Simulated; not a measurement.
The parent structure is BP in the zinc blende structure (space group F-43m, No. 216; a = 4.548 Å). Axes: x, y, z lie along the cube axes.

Structures relaxed with PBE/PAW, no spin-orbit coupling, earlier PAW set.

Base:

Simulated powder pattern, Cu Kα1, λ = 1.54056 Å (kinematic, ideal powder, no thermal factors, no anomalous dispersion; the 14 strongest lines at most, above 2 %, up to 2θ = 90°):

```tsv
2θ (°)	I/Imax (%)	hkl
34.12	100	(111)
39.60	25	(200)
57.24	43	(220)
68.35	35	(311)
71.84	5.8	(222)
85.29	7.1	(400)
```

Perturbation: a pure shear with ε_xy = ε_yx = 0.0285, atoms relaxed at fixed cell.

### Question
How do the reflections move or split?

### Answer

Simulated powder pattern, Cu Kα1, λ = 1.54056 Å (kinematic, ideal powder, no thermal factors, no anomalous dispersion; the 14 strongest lines at most, above 2 %, up to 2θ = 90°):

| 2θ (°) | d (Å) | I/Imax (%) | hkl |
|---|---|---|---|
| 33.47 | 2.675 | 100 | (111) |
| 34.81 | 2.575 | 91 | (1 1 -1) |
| 39.60 | 2.274 | 16 | (020) |
| 39.65 | 2.271 | 32 | (200) |
| 55.52 | 1.654 | 15 | (202) |
| 57.28 | 1.607 | 54 | (220) |
| 59.08 | 1.562 | 12 | (2 0 -2) |
| 67.22 | 1.392 | 24 | (311) |
| 67.96 | 1.378 | 12 | (131) |
| 68.77 | 1.364 | 11 | (1 3 -1) |
| 69.64 | 1.349 | 21 | (3 1 -1) |
| 70.32 | 1.338 | 5.9 | (222) |
| 73.48 | 1.288 | 5.2 | (2 2 -2) |
| 85.41 | 1.136 | 9.0 | (400) |

The indices refer to the base's conventional cell; one index is shown for lines that coincide. The space group is now Imm2 (No. 44).

The cells carry an imposed strain or load. No phonon test of stability was made.
